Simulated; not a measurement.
SiC under load (space group P6_3mc), PBEsol with spin-orbit coupling, rigid bands run with an electronic-structure code. Condition of this run: biaxial stress xx = yy = -2 GPa (compression positive) (the target of the relaxation). Band gap 2.16 eV, N_c = 1.11e19 cm⁻³ and N_v = 6.83e19 cm⁻³ at 300 K, conductivity masses along x (a = (3.09, 0.00, 0.00) Å; b = (-1.54, 2.67, 0.00) Å; c = (0.00, 0.00, 5.04) Å) of 0.436 mₑ (electrons) and 1.27 mₑ (holes). Take k_BT = 0.02585 eV.

**Question.** What thermal injection velocity √(2k_BT/πm) limits a ballistic channel along the direction named?

**Answer.** 8.15e6 cm/s for electrons and 4.77e6 cm/s for holes, a ratio of √(m_h/m_e) = 1.71, for dilute carriers.

**Question.** Find the intrinsic carrier density and the intrinsic Fermi level.

**Answer.** n_i = √(N_c N_v) exp(−E_g/2k_BT) = 2.75e19 × exp(−41.78) = 2.0e1 cm⁻³. The level lies (k_BT/2) ln(N_v/N_c) = 23 meV from mid-gap (positive towards the conduction band). Each 0.1 eV added to the gap lowers n_i by a factor of 6.9.

**Question.** What built-in voltage has an abrupt junction with N_A = 1e17 and N_D = 1e17 cm⁻³, all dopants ionised?

**Answer.** V_bi = E_g/e − (k_BT/e) ln(N_c N_v/(N_A N_D)) = 2.16 − 0.02585 × 11.24 = 1.87 V, for the computed gap.

Rigid bands with the computed gap; masses take one relaxation time for all states.
